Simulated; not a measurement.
The parent structure is TlPt (space group P6/mmm, No. 191; a = 6.638 Å, c = 3.941 Å).

(Cell as relaxed with PBE.) This is a hypothetical arrangement, not the real compound: Tl sits on the kagome (3f) sites and Pt on 1a and 2d, the reverse of the CoSn type. Both levels started from a = 5.605 Å, c = 4.639 Å and relaxed far from it, so the cells below say nothing about real TlPt.

Levels (PAW): PBE (420 eV, scalar-relativistic without spin-orbit coupling); PBEsol (420 eV, spin-orbit coupling left out).

Each level relaxes its own structure.

```
quantity                     PBE       PBEsol
-------------------  -----------  -----------
volume per atom         25.07 Å³     23.03 Å³
lattice parameter a  12.545 bohr  11.857 bohr
lattice parameter c   7.447 bohr   7.659 bohr
band gap                    zero         zero
```

PBE's volume per atom lies 2.04 Å³ above PBEsol's (8.8 %); PBE's lattice parameter a lies 0.6874 bohr above PBEsol's (5.8 %); PBE's lattice parameter c lies 0.212 bohr below PBEsol's (2.8 %); the two agree on the band gap. The two levels end in clearly different cell shapes (a soft spacing or a collapse), which may drive these differences. Neither level is exact; PBEsol is the comparison here, not a measurement.

Stability against distortions was not tested. The final runs are not spin-polarised.
